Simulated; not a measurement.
The reference is MgS in the rock salt structure (space group Fm-3m, No. 225; a = 5.1820 Å).

The other end (x = 1) is MgO in the rock salt structure (space group Fm-3m, No. 225): 9.36 Å³/atom, gap 4.62 eV.

Level of theory: PBEsol (PAW, without spin-orbit coupling).

Before the change:

* **Electron mass**: 0.53 mₑ along k, 0.29 mₑ across (at X)
* **Shortest interatomic distance**: 2.591 Å

Modification: O replaces 75.0 % of the S, ordered in a cell of 8 atoms (starting symmetry I4/mmm) and fully relaxed.

Starting cell:

```
CELL_PARAMETERS angstrom
      0.00000    -4.49661     0.00000
      0.00000     0.00000    -4.49661
      4.49661     2.24830     2.24830
ATOMIC_POSITIONS crystal
  O  0.00000 0.00000 0.00000
  S  0.50000 0.50000 0.00000
  O  0.75000 0.25000 0.50000
  O  0.25000 0.75000 0.50000
  Mg 0.75000 0.75000 0.50000
  Mg 0.25000 0.25000 0.50000
  Mg 0.50000 0.00000 0.00000
  Mg 0.00000 0.50000 0.00000
```

**Question.** What happens to the electron mass?

**Answer.** The electron mass becomes 0.29 mₑ (at Γ) (base: 0.53 mₑ along k, 0.29 mₑ across (at X)).

**Question.** How does this affect the mixing energy?

**Answer.** The mixing energy amounts to +0.260 eV/atom.

**Question.** How does this affect the shortest interatomic distance?

**Answer.** The shortest interatomic distance shrinks by 0.599 Å to 1.992 Å.

Each cell is one ordered arrangement of few atoms, which overstates ordering effects compared with a random alloy. Effective masses come from finite differences of ±0.01 Å⁻¹. Along k means along the line from Γ to the band edge. Whether these cells are dynamically stable was not tested.
